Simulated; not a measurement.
Take GaN in the rock salt structure (space group Fm-3m, No. 225; a = 4.219 Å) as the base. Axes: x, y, z lie along the cube axes.

Calculations: PBEsol, scalar-relativistic without spin-orbit coupling.

Base values:

| Item | Value |
|---|---|
| Shortest interatomic distance | 2.110 Å |

Now apply this change: a free-standing slab of 6 layers (12 atoms, 2 a layer) is cut normal to the z axis, with 15 Å of vacuum and the in-plane cell held at bulk.

**Question.** What does the calculation give for the gap character, change of the spacing d23 from its bulk value of 2.110 Å, excess energy per area of both faces and shortest interatomic distance after the change?

**Answer.** The gap character comes out as indirect, X → M; the change of the spacing d23 from its bulk value of 2.110 Å is +0.2 %; the excess energy per area of both faces (slab less bulk energy over the cell's area: twice a surface energy) is 2.11 J/m²; the shortest interatomic distance decreases by 0.045 Å (2.110 Å → 2.065 Å).

The excess energy carries the mismatch between the slab's and the bulk's meshes. No phonon test of stability was made. This is not the structure that GaN has at room temperature and ambient pressure. k-point labels follow each cell's own Brillouin zone.
